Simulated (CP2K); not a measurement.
Worked example: self-consistent single point of CdH (P6_3mc, 4 atoms in the cell) in CP2K.

Method of the run: CP2K with PBEsol, GPW, DZVP-MOLOPT-SR-GTH basis, GTH-PBE potentials (GTH_POTENTIALS).

```
CdH
1.0
    3.06053     0.00000     0.00000
   -1.53026     2.65050     0.00000
    0.00000     0.00000     7.24012
Cd H
2 2
Direct
  0.33333   0.66667   0.05207
  0.66667   0.33333   0.55207
  0.33333   0.66667   0.32293
  0.66667   0.33333   0.82293
```

Reference input (self-consistent single point, DFT PBEsol, GPW, DZVP-MOLOPT-SR-GTH basis, GTH-PBE potentials (GTH_POTENTIALS)): CUTOFF = 500 Ry; REL_CUTOFF = 50 Ry; SMEAR/METHOD = MARZARI_VANDERBILT; SIGMA = 0.272 eV; KPOINTS/SCHEME = MONKHORST-PACK 10 10 4; XC_FUNCTIONAL = PBE:PBESOL; Cd/BASIS_SET = DZVP-MOLOPT-SR-GTH; Cd/POTENTIAL = GTH-PBE-q12; H/BASIS_SET = DZVP-MOLOPT-SR-GTH; H/POTENTIAL = GTH-PBE-q1; METHOD = GPW; EPS_DEFAULT = 1e-10. This run's input differs from it in these lines:

```diff
@@ -39,3 +39,4 @@
     &KPOINTS
-      SCHEME MONKHORST-PACK 10 10 4
+      SCHEME MONKHORST-PACK 8 8 3
+      GAMMA_CENTERED T
     &END KPOINTS
```

Output, abridged:

```
 SCF WAVEFUNCTION OPTIMIZATION

  Step     Update method      Time    Convergence         Total energy    Change
     1 NoMix/Diag. 0.30E+00      -     0.74812929       -92.9945553290 -9.30E+01
     2 Broy./Diag. 0.30E+00      -     0.05326769       -93.9740891981 -9.80E-01
     3 Broy./Diag. 0.30E+00      -     0.06544519       -93.2898885376  6.84E-01
     4 Broy./Diag. 0.30E+00      -     0.00810246       -93.0066371404  2.83E-01
     5 Broy./Diag. 0.30E+00      -     0.00378608       -93.0453552401 -3.87E-02
     6 Broy./Diag. 0.30E+00      -     0.00075656       -93.0569324333 -1.16E-02
     7 Broy./Diag. 0.30E+00      -     0.00010806       -93.0543634243  2.57E-03
     8 Broy./Diag. 0.30E+00      -     0.00004527       -93.0539833301  3.80E-04
     9 Broy./Diag. 0.30E+00      -     0.00000415       -93.0540531611 -6.98E-05
    10 Broy./Diag. 0.30E+00      -     0.00000521       -93.0540399034  1.33E-05
    11 Broy./Diag. 0.30E+00      -     0.00000067       -93.0540305424  9.36E-06
  *** SCF run converged in    11 steps ***

  Overlap energy of the core charge distribution:               0.00000000158018
  Self energy of the core charge distribution:               -150.53603888296954
  Core Hamiltonian energy:                                     48.76583103766794
  Hartree energy:                                              22.38763185015313
  Exchange-correlation energy:                                -13.67095662132485
  Smearing free energy correction:                             -0.00049792799836
  Fermi energy:                                                 0.18804651050546

  Total energy:                                               -93.05403054236756

                     Mulliken Population Analysis

 #  Atom  Element  Kind  Atomic population                           Net charge
   [... lines left out ...]

 STRESS| Analytical stress tensor [bar]
 STRESS|                        x                   y                   z
 STRESS|      x       -1.94757408853E+04   3.30949342297E+00   2.56055149550E-06
 STRESS|      y        3.30949342297E+00  -1.94717918315E+04  -8.05059157295E-02
 STRESS|      z        2.56055149550E-06  -8.05059157295E-02  -5.00078842710E+04
 STRESS| 1/3 Trace                                            -2.96518056626E+04
```

The run converged in 11 iterations. Against the reference run the free energy falls by 5.6 meV/atom, the pressure goes from -3.07 to -2.97 GPa and the largest force goes from 0.082 to 0.095 eV/Å.

The starting cell comes from a database of computed structures (which also holds hypothetical and non-ambient phases and stackings), without a prior relaxation at this level. Values carry the incompleteness of an atom-centred basis. The potentials were made for another functional than the one used.

Cost on one core of a shared machine: roughly 60 s.
